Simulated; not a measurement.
# Zn, element substitutions

The reference is Zn in the hcp (Mg type) structure (space group P6_3/mmc, No. 194).

```
CELL_PARAMETERS angstrom
      2.58077     0.00000     0.00000
     -1.29038     2.23501     0.00000
      0.00000     0.00000     5.10532
ATOMIC_POSITIONS crystal
  Zn 0.33333 0.66667 0.75000
  Zn 0.66667 0.33333 0.25000
```

Each row replaces one element on all its sites; cell and atoms are relaxed. The Zn cell keeps a residual stress of 0.7 GPa in the plane and −1.2 GPa along c (compression positive), so its a and c are only approximate.

Level of theory: r2SCAN (PAW, no spin-orbit coupling).

Candidates:
(a) Zn → Fe
(b) Zn → Ga
(c) Zn → Cd

For the base:

| Property | Value |
|---|---|
| Lattice parameter a | 2.581 Å |

### Question
Order them by lattice parameter a, lowest first.

### Answer
(a) Zn → Fe (2.533 Å), (b) Zn → Ga (2.914 Å), (c) Zn → Cd (2.962 Å)

Fe was run ferromagnetic and ends with about 2.9 μB per atom, on which its lattice parameter depends; non-magnetic and antiferromagnetic states were not compared. The other metals were run without spin polarisation. A substituted structure can be a hypothetical phase: it was relaxed in the symmetry of its start and not tested for stability.
